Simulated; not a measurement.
Consider Al2Cu (space group I4/mcm, No. 140; a = 6.060 Å, c = 4.875 Å). Axes: x, y, z lie along a, b, c of the conventional cell.

Structures relaxed with PBE (plane waves to 420 eV, PAW, spin-orbit coupling left out).

Base:

Simulated powder pattern, Cu Kα1, λ = 1.54056 Å (kinematic, ideal powder, no thermal factors, no anomalous dispersion; the 8 strongest lines at most, above 2 %, up to 2θ = 90°):

```
2θ (°)  I/Imax (%)    hkl
------  ----------  -----
20.71          100  (110)
29.46           34  (200)
37.96           52  (211)
42.14           34  (220)
42.64           78  (112)
47.40           76  (310)
47.86           63  (202)
77.38           25  (332)
```

After one change:

Simulated powder pattern, Cu Kα1, λ = 1.54056 Å (kinematic, ideal powder, no thermal factors, no anomalous dispersion; the 8 strongest lines at most, above 2 %, up to 2θ = 90°):

```json
[
 {"2θ (°)": "20.61", "I/Imax (%)": "100"},
 {"2θ (°)": "29.31", "I/Imax (%)": "34"},
 {"2θ (°)": "37.77", "I/Imax (%)": "52"},
 {"2θ (°)": "41.93", "I/Imax (%)": "34"},
 {"2θ (°)": "42.42", "I/Imax (%)": "79"},
 {"2θ (°)": "47.16", "I/Imax (%)": "76"},
 {"2θ (°)": "47.61", "I/Imax (%)": "63"},
 {"2θ (°)": "76.93", "I/Imax (%)": "25"}
]
```

Task: Name the change that was made.
(A) strain tensor (xx, yy, zz, yz, xz, xy) = (+0.54, +1.00, −0.70, −2.02, +0.17, +0.13) %
(B) uniaxial strain ε_zz = −1.22 %
(C) isotropic strain +0.49 %

Result: C, isotropic strain +0.49 %. Its volume per atom is 15.14 Å³ against 14.92 Å³, and its space group is I4/mcm (No. 140).

Stability against distortions to lower symmetry was not tested. All final runs are without spin polarisation.

The program is an electronic-structure code.
